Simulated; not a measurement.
H on the 1x1 (110) surface of NiAl (cut with top plane Al + Ni), one in a 2x2 cell: adsorption energies (eV for each) against ½ H2(g) (plane waves, PAW). Structures relaxed with PBE; the other functionals are single points on them, with slab and gas at the same level. No dispersion, zero-point or thermal terms. Rows are starts at which the adsorbate stayed; left out, since it moved away, changed or didn't bind there, or the run didn't converge: hollow Al-Al-Ni.

Host crystal: NiAl, a metal or without a clear band gap (PBE).

Slab: 33 atoms, 6.3 Å thick at the start under the adsorbate (thin: gaps and levels are the slab's own); k 5x4x1, smearing 0.1 eV, dipole-corrected; 16 atoms held, the rest relaxed; each run with such symmetry as its start has; no spin (magnetic order not tried), no spin-orbit, no U, no dispersion correction.

| site | PBE | RPBE | r2SCAN |
|---|---|---|---|
| top Ni | 0.03 | … | -0.03 |
| hollow Al-Ni-Ni | -0.34 | … | -0.44 |

### Question
Fill in the missing entries.

### Answer

- top Ni, RPBE: 0.17
- hollow Al-Ni-Ni, RPBE: -0.18

RPBE moves the energies by 0.15 eV on average against PBE and puts 'hollow Al-Ni-Ni' lowest, as PBE does. r2SCAN moves the energies by -0.08 eV on average against PBE and puts 'hollow Al-Ni-Ni' lowest, as PBE does.

The program is an electronic-structure code.
